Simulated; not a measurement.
Cell and atoms of amorphous Hf$_{18}$O$_{39}$Mo:

```yaml
crystal:
  lattice:
    - [8.84907, 0.00078, 0.45563]
    - [0.00078, 8.93354, -0.07443]
    - [0.45563, -0.07443, 9.56972]
  atoms:
    - { symbol: Hf, position: [0.24999, 0.88972, 0.82437] }
    - { symbol: Hf, position: [0.83615, 0.44881, 0.63449] }
    - { symbol: Hf, position: [0.52134, 0.48082, 0.46364] }
    - { symbol: Hf, position: [0.92742, 0.83283, 0.52884] }
    - { symbol: Hf, position: [0.63236, 0.68657, 0.13120] }
    - { symbol: Hf, position: [0.90439, 0.53161, 0.28448] }
    - { symbol: Hf, position: [0.11850, 0.17533, 0.35597] }
    - { symbol: Hf, position: [0.11079, 0.19713, 0.01652] }
    - { symbol: Hf, position: [0.01763, 0.84947, 0.13710] }
    - { symbol: Hf, position: [0.33502, 0.23506, 0.67427] }
    - { symbol: Hf, position: [0.62549, 0.85649, 0.76528] }
    - { symbol: Hf, position: [0.89178, 0.63764, 0.89489] }
    - { symbol: Hf, position: [0.73219, 0.14370, 0.48647] }
    - { symbol: Hf, position: [0.26603, 0.47231, 0.16705] }
    - { symbol: Hf, position: [0.18198, 0.57753, 0.57982] }
    - { symbol: Hf, position: [0.50133, 0.51596, 0.83773] }
    - { symbol: Hf, position: [0.71660, 0.20978, 0.89557] }
    - { symbol: Hf, position: [0.43182, 0.03482, 0.10240] }
    - { symbol: O, position: [0.98390, 0.57769, 0.48564] }
    - { symbol: O, position: [0.81781, 0.82195, 0.06507] }
    - { symbol: O, position: [0.77840, 0.23061, 0.66692] }
    - { symbol: O, position: [0.18878, 0.11726, 0.81247] }
    - { symbol: O, position: [0.49221, 0.28830, 0.81798] }
    - { symbol: O, position: [0.43873, 0.72732, 0.47825] }
    - { symbol: O, position: [0.83529, 0.72604, 0.70456] }
    - { symbol: O, position: [0.35237, 0.46830, 0.66473] }
    - { symbol: O, position: [0.57520, 0.03118, 0.35725] }
    - { symbol: O, position: [0.05856, 0.36123, 0.24823] }
    - { symbol: O, position: [0.95310, 0.05360, 0.47398] }
    - { symbol: O, position: [0.80343, 0.35791, 0.42443] }
    - { symbol: O, position: [0.12119, 0.64419, 0.18688] }
    - { symbol: O, position: [0.51783, 0.26143, 0.51349] }
    - { symbol: O, position: [0.25385, 0.97247, 0.36476] }
    - { symbol: O, position: [0.66134, 0.57469, 0.31156] }
    - { symbol: O, position: [0.17518, 0.27186, 0.53702] }
    - { symbol: O, position: [0.84175, 0.54299, 0.08840] }
    - { symbol: O, position: [0.70214, 0.92301, 0.56413] }
    - { symbol: O, position: [0.38970, 0.00004, 0.61597] }
    - { symbol: O, position: [0.13849, 0.79798, 0.61684] }
    - { symbol: O, position: [0.31536, 0.49797, 0.38301] }
    - { symbol: O, position: [0.59924, 0.17248, 0.07847] }
    - { symbol: O, position: [0.21285, 0.96636, 0.03690] }
    - { symbol: O, position: [0.62918, 0.54845, 0.62872] }
    - { symbol: O, position: [0.40208, 0.72245, 0.78387] }
    - { symbol: O, position: [0.45881, 0.97718, 0.89313] }
    - { symbol: O, position: [0.29370, 0.21020, 0.19002] }
    - { symbol: O, position: [0.75885, 0.99955, 0.83820] }
    - { symbol: O, position: [0.64646, 0.69494, 0.91254] }
    - { symbol: O, position: [0.47008, 0.53533, 0.06472] }
    - { symbol: O, position: [0.74095, 0.44800, 0.84338] }
    - { symbol: O, position: [0.00352, 0.07077, 0.19835] }
    - { symbol: O, position: [0.07810, 0.76421, 0.91961] }
    - { symbol: O, position: [0.21740, 0.39270, 0.98024] }
    - { symbol: O, position: [0.91483, 0.24134, 0.96504] }
    - { symbol: O, position: [0.02747, 0.50555, 0.73955] }
    - { symbol: O, position: [0.47871, 0.84077, 0.19911] }
    - { symbol: O, position: [0.90223, 0.77744, 0.32772] }
    - { symbol: Mo, position: [0.42524, 0.91889, 0.43703] }
```

Methods: PBE, scalar-relativistic without spin-orbit coupling; r2SCAN, scalar-relativistic without spin-orbit coupling; HSE06, scalar-relativistic without spin-orbit coupling. Neutral PBE cell, which sets geometry, pressure and energy: sampling: a 2×2×2 Γ-centred mesh; Fermi-Dirac width 0.02 eV; no spin polarisation. Exact exchange is cut at the faces of this 9 Å cell, which leaves hybrid gaps a finite-size error.

A CHGNet melt-quench gave the starting glass, which DFT then relaxed. O atoms were pushed apart during the dynamics, to hinder bonds among them. The hot cell started wider than the set density and was brought back towards it in steps. It is the lowest in DFT energy of 2 quenches. It is a model cell: composition and starting density were chosen by hand, and all elements were melted together. No dispersion term was used. The quench was far faster than any real one, so the model tends to hold more defects than a real film. Values belong to this one cell and scatter from quench to quench. The volume was held where the preparation left it and the shape relaxed.

Problem. Give the pressure and the spacing of the highest filled and lowest empty levels.

Solution. 
The pressure on a 2×2×2 Γ-centred mesh is 2.54 GPa, the largest force and stress component on that mesh (the relaxation ran on the zone centre alone) is 0.09 eV/Å and 2.6 GPa and the gap between localised states on a 2×2×2 Γ-centred mesh (PBE) comes out as 1.90 eV. The gap between localised states at the zone centre (PBE) comes out as 2.01 eV and the gap between localised states at the zone centre (r2SCAN) is 2.22 eV. The gap between localised states at the zone centre (HSE06) is 3.23 eV. The distance between the nearest levels spread over more than a fifth of the atoms or a third of the atoms of their main element (six at least) (PBE, zone centre) comes out as 3.90 eV.

Problem. At PBE and the zone centre, how localised are the states just below and above the Fermi level (participation number: the atoms over which a state spreads)?

Solution. The highest filled state is spread over 6.6 atoms' worth, largest on O20, with weights by element (charge in smoothed Voronoi cells) O 0.94, Hf 0.06, Mo 0.00. The lowest empty state is spread over 3.0 atoms' worth, largest on Mo58, with weights by element (charge in smoothed Voronoi cells) Mo 0.55, O 0.41, Hf 0.04.

At PBE the levels at both edges of the gap are localised (band-tail or defect states), and the nearest spread-out levels lie 3.9 eV apart at the zone centre.

Cut-offs for bonds: Hf-Hf 3.34 Å, Hf-O 2.56 Å, Hf-Mo 3.19 Å, O-O 1.58 Å, O-Mo 2.42 Å, Mo-Mo 3.04 Å. Two cations that share two anions don't count as bonded, nor two that share one unless they lie closer than Hf-Hf 3.25 Å, Hf-Mo 3.10 Å, Mo-Mo 2.95 Å.

Added carriers, by PBE, scalar-relativistic without spin-orbit coupling run with an electronic-structure code on the zone centre alone. Charged cells keep the cell fixed and stand in a uniform background, with no image correction, at a width of 0.01 eV; where the count is odd the moment is locked at 1 μB, unless the neutral cell bore moments. Each starts from the undistorted neutral geometry alone. PBE's self-interaction favours spread-out carriers, so it can miss traps that a hybrid finds.

Problem. What happens at PBE when the cell takes an extra electron and the atoms relax?

Solution. Relaxation lowers the charged cell by 0.82 eV. The largest moves are O33 0.27 Å, Mo58 0.24 Å, O45 0.22 Å, O38 0.22 Å. The level that holds the added charge spreads over 2.6 atoms' worth, most on Mo58 (weight 0.60): a localised (trapped) carrier, which neighbours of that atom can share. Bonds formed: Hf15-O24. Made neutral again at that geometry, the cell lies +0.70 eV from the neutral start.

Problem. What happens at PBE when the cell takes a hole and the atoms relax?

Solution. Relaxation lowers the charged cell by 0.26 eV. The largest moves are O47 0.26 Å, O36 0.24 Å, O20 0.15 Å, O21 0.12 Å. The level that was emptied spreads over 4.0 atoms' worth, most on O20 (weight 0.36): a localised (trapped) carrier, which neighbours of that atom can share. No bond crosses its cut-off with a change of over 0.15 Å (metal-metal contacts aside). Made neutral again at that geometry, the cell lies +0.71 eV from the neutral start.
